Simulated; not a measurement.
Output of an unnamed-code run (abridged):

```
WARN the atoms were moved onto the symmetric positions of the space group found under crystal.symmetry.tolerance 1.0e-5 (fractional …
WARN dft: RAYON_NUM_THREADS=1 ignored (pool sized by the plan → 1); use --threads N
Pseudopotentials: kind: paw
Pseudopotential: Hf, paw, valence charge 26
Pseudopotential: Mn, paw, valence charge 15
Crystal: 12 atoms, lattice volume = 177.461 Å³
Basis set: ecut = 500 eV, 4523 PW (Γ), exchange–correlation on 160×160×240 points (64 copies of the dense FFT grid, shifted against one another)
Bands: 154, of which v1, the nominal top of the filled ones, is band 112 counted from 1 (111 counted from 0)
Symmetry: 24 space group operations
Space group: P63/mmc (ITA 194), of the structure as read, at distance tolerance 5.6e-5 Å
Magnetic group: BNS 194.263 (UNI 1493), of the structure as read, at distance tolerance 5.6e-5 Å
k-points: 10 of 75
PAW frozen core: Hf, regenerated for the run's functional
PAW frozen core: Mn, regenerated for the run's functional
Initial density: superposition of atomic densities (chi_scale 0.1, normalization cell)
Starting moments: Σ|m| = 32 μB on 8 of 12 sites
Initial wavefunctions: pseudopotential atomic-orbital guess
Eigensolver: davidson
Functional: x = r2scan, c = r2scan; τ floored in thin density (d = 2e-4 eV/Å³)
iter 1 solved again at ethr=2.62e-3 eV; its pass at ethr=3.10e-3 eV (dr2=5.87e0 eV) is discarded
SCF iter   1: F=—  HF=-94158.513483 eV  |F-HF|=—  |Δ(HF+E_count)|=         —  Δρ=7.33e-2 (↑7.33e-2 ↓3.06e-2)  dr2=7.62e0  dr2_τ=1.46e-1  dr2_m=3.04e0  M=23.431 μB ∫|m|=29.220 μB  β_m=1.00  ethr=2.62e-3  ⟨swp⟩=2.5  Hψ=14135  notcnv=0
Mixer restart at iter 1: flushing history
all-band conjugate gradients solve this SCF's bands
preconditioner: auto → Kerker (q_TF=auto, 2.836 Å⁻¹)
spin=Collinear: Kerker preconditioning applied to the charge; magnetization (m = ρ↑ − ρ↓) channel mixes plain (no charge-response kernel on spin).
SCF iter   2: F=—  HF=-94158.595048 eV  |F-HF|=—  |Δ(HF+E_count)|=   8.16e-2  Δρ=2.14e-2 (↑1.96e-2 ↓2.14e-2)  dr2=2.91e0  dr2_τ=2.59e-2  dr2_m=2.94e-1  M=21.396 μB ∫|m|=30.689 μB  β_m=1.00  ethr=2.62e-3  ⟨swp⟩=3.3  Hψ=5249  notcnv=0  defer=244  κ⁻¹=1.0e0(r=1)
   [... lines left out ...]
SCF iter  27: F=—  HF=-94165.678274 eV  |F-HF|=—  |Δ(HF+E_count)|=   4.80e-7  Δρ=3.02e-6 (↑3.02e-6 ↓2.73e-6)  dr2=1.94e-8  dr2_τ=4.28e-10  dr2_m=8.31e-9  M=7.523 μB ∫|m|=24.383 μB  β_m=1.00  ethr=3.52e-11  ⟨swp⟩=2.0  Hψ=5298  notcnv=0  defer=456  [...]
SCF iter  28: F=—  HF=-94165.678275 eV  |F-HF|=—  |Δ(HF+E_count)|=   2.57e-7  Δρ=1.58e-6 (↑1.58e-6 ↓1.20e-6)  dr2=3.91e-9  dr2_τ=1.02e-10  dr2_m=1.41e-9  M=7.523 μB ∫|m|=24.384 μB  β_m=1.00  ethr=8.65e-12  ⟨swp⟩=3.0  Hψ=6332  notcnv=0  defer=456  [...]
SCF iter  29: F=—  HF=-94165.678275 eV  |F-HF|=—  |Δ(HF+E_count)|=  8.59e-10  Δρ=8.84e-7 (↑8.84e-7 ↓7.37e-7)  dr2=2.30e-9  dr2_τ=4.53e-11  dr2_m=1.26e-10  M=7.523 μB ∫|m|=24.384 μB  β_m=1.00  ethr=1.74e-12  ⟨swp⟩=2.0  Hψ=5366  notcnv=0  defer=456  [...]
SCF iter  30: F=-94165.678275 eV  HF=-94165.678275 eV  |F-HF|=1.32e-8  |Δ(HF+E_count)|=  9.90e-10  Δρ=2.33e-6 (↑2.33e-6 ↓1.04e-6)  dr2=1.96e-8  dr2_τ=1.25e-10  dr2_m=1.56e-9  M=7.523 μB ∫|m|=24.384 μB  ethr=1.02e-12  ⟨swp⟩=8.7  Hψ=12864  notcnv=0
SCF 1 converged in 30 iterations: F = -94165.678275 eV  dr2 = 1.96e-8
WARN: the starting moments were not kept: 2 of 8 ended reversed and 6 kept their direction, counting a site from 0.1 μB …
Stability not checked (another_mixer)
SCF converged after 30 iterations
Magnetization: 7.5233 μB (115.7616 up, 108.2384 down)
Absolute magnetization: 24.3958 μB (∫|ρ↑−ρ↓|, with the PAW one-centre terms)
Spin contamination: 6.5909 ħ² per cell (⟨S²⟩ above its minimum at these occupations)
Per-site moments (μB) at R_I (Å): [(-0.36036599782871387, 1.2085896363634263), (-0.36036599782871187, 1.208589636363426), (-0.36036599782871487, 1.2085896363634263), (-0.36036599782871326, 1.208589636363426), (2.5507942557491003, [...]
Free energy (F): -94165.678275 eV
Harris-Foulkes:  -94165.678275 eV  (|F-HF|=1.32e-8)
Internal energy: -94165.483995 eV  (E = F + TS)
E sigma→0 (E₀):  -94165.581135 eV
Entropy (-TS):   -0.194279 eV (-16.190 meV/atom)
Fermi energy:    19.677054 eV
--- Per-component energies (eV) ---
  E_band       = -1361.883475
  E_kinetic    = 4143.134057
  E_local      = -32626.012589  (includes V_loc(G=0)·N_el)
  E_nonlocal   = -3059.811764
  E_hartree    = 14665.588166
  E_xc         = -2022.617798
  E_vxc        = -2483.592112  (∫ρ·V_xc dr)
  E_paw        = -38279.757792  (= ΣΔE_a)
  E_vpaw       = 3185.108902  (= ΣTr[D̂ρ^β])
  E_aug_tail   = -0.000038  (compensation charges beyond the density's cutoff)
   [... lines left out ...]
  max |Σ_I F_I| component: 2.22e-16 eV/Å
--- Stress (GPa, compression-positive) ---
        8.899149       0.000000       0.000000
        0.000000       8.899149       0.000000
        0.000000       0.000000      -1.969759
  P = ⅓ Tr σ = 5.2762 GPa (52.762 kbar)
  The stress holds the Pulay correction. Without it, at fixed plane waves, as pw.x and ABINIT print it: P = 5.2140 GPa
--- Band table (eV; the first three rows and the last of 20) ---
  k-point 0 ↑: bands = ["-64.0428", "-64.0423", "-63.9729", "-63.9729", "-63.9729", "-63.9729", "-60.8254", "-60.8249", "-43.3928", "-43.3786", "-43.3441", "-43.3295", "-31.6676", "-31.6603", "-31.6447", "-31.6330", "-31.5777", "-31.5777", [...]
  k-point 1 ↑: bands = ["-64.0426", "-64.0424", "-63.9729", "-63.9729", "-63.9729", "-63.9729", "-60.8253", "-60.8250", "-43.3900", "-43.3831", "-43.3395", "-43.3324", "-31.6663", "-31.6628", "-31.6411", "-31.6354", "-31.5768", "-31.5768", [...]
  k-point 2 ↑: bands = ["-64.0369", "-64.0365", "-63.9788", "-63.9787", "-63.9729", "-63.9729", "-60.8254", "-60.8249", "-43.3888", "-43.3745", "-43.3482", "-43.3336", "-31.6390", "-31.6337", "-31.6285", "-31.6270", "-31.5825", "-31.5796", [...]
  k-point 9 ↓: bands = ["-64.6302", "-64.6300", "-60.3829", "-60.3828", "-60.3668", "-60.3667", "-60.3363", "-60.3363", "-43.5495", "-43.5448", "-43.5291", "-43.5243", "-32.0884", "-32.0881", "-32.0874", "-32.0871", "-32.0807", "-32.0797", [...]
```

The structure:

```xyz
12
Lattice="4.9950 0.0000 0.0000 -2.4975 4.3258 0.0000 0.0000 0.0000 8.2130" Properties=species:S:1:pos:R:3 pbc="T T T"
Hf     0.0000     2.8839     0.5174
Hf     2.4975     1.4419     4.6239
Hf     0.0000     2.8839     3.5891
Hf     2.4975     1.4419     7.6956
Mn     2.4975     2.8810     2.0532
Mn    -1.2463     3.6034     6.1597
Mn     1.2512     0.7224     2.0532
Mn     0.0000     1.4448     6.1597
Mn     3.7438     0.7224     2.0532
Mn     1.2463     3.6034     6.1597
Mn     0.0000     0.0000     0.0000
Mn     0.0000     0.0000     4.1065
```
Moments meant for the start (each program seeds them in its own way; μB, in the order of the atoms Hf Hf Hf Hf Mn Mn Mn Mn Mn Mn Mn Mn): 0.0 0.0 0.0 0.0 4.0 4.0 4.0 4.0 4.0 4.0 4.0 4.0.

Problem. Write an input that gives this output.

Solution. Other spellings and defaults could give the same log, and not every line can be read from it. The input that was run (DFT, r2SCAN, plane waves, default PAW files made with PBE):

Unnamed-code input:
```yaml
# HfMn2
crystal:
  lattice:
    - [4.99500000, 0.00000000, 0.00000000]
    - [-2.49750000, 4.32579700, 0.00000000]
    - [0.00000000, 0.00000000, 8.21300000]
  atoms:
    - { symbol: Hf, position: [0.33333300, 0.66666700, 0.06300000] }
    - { symbol: Hf, position: [0.66666700, 0.33333300, 0.56300000] }
    - { symbol: Hf, position: [0.33333300, 0.66666700, 0.43700000] }
    - { symbol: Hf, position: [0.66666700, 0.33333300, 0.93700000] }
    - { symbol: Mn, position: [0.83300000, 0.66600000, 0.25000000], spin: 4.0 }
    - { symbol: Mn, position: [0.16700000, 0.83300000, 0.75000000], spin: 4.0 }
    - { symbol: Mn, position: [0.33400000, 0.16700000, 0.25000000], spin: 4.0 }
    - { symbol: Mn, position: [0.16700000, 0.33400000, 0.75000000], spin: 4.0 }
    - { symbol: Mn, position: [0.83300000, 0.16700000, 0.25000000], spin: 4.0 }
    - { symbol: Mn, position: [0.66600000, 0.83300000, 0.75000000], spin: 4.0 }
    - { symbol: Mn, position: [0.00000000, 0.00000000, 0.00000000], spin: 4.0 }
    - { symbol: Mn, position: [0.00000000, 0.00000000, 0.50000000], spin: 4.0 }
basis:
  ecutwfc: 500.0
kpoints:
  mp_grid:
    grid: [5, 5, 3]
hamiltonian:
  xc: r2scan
  pseudopotentials:
    kind: paw
magnetization:
  spin_polarized: true
scf:
  occupations:
    method: gaussian
    width: 0.2
output:
  forces: true
  eigenvalues: true
  stress: true
```

The starting cell comes from a database of published, mostly measured structures (it also holds non-ambient and calculated ones), without a prior relaxation at this level. Spin-orbit coupling is off. The magnetic order is the one reached from the typed start; others were not searched systematically. The program warned that a starting moment was not kept. With a pressure of about 5 GPa the cell is away from its equilibrium volume at this level. The unnamed code's pressure includes its estimate of the finite-basis (Pulay) stress.

The unnamed code is an electronic-structure program.
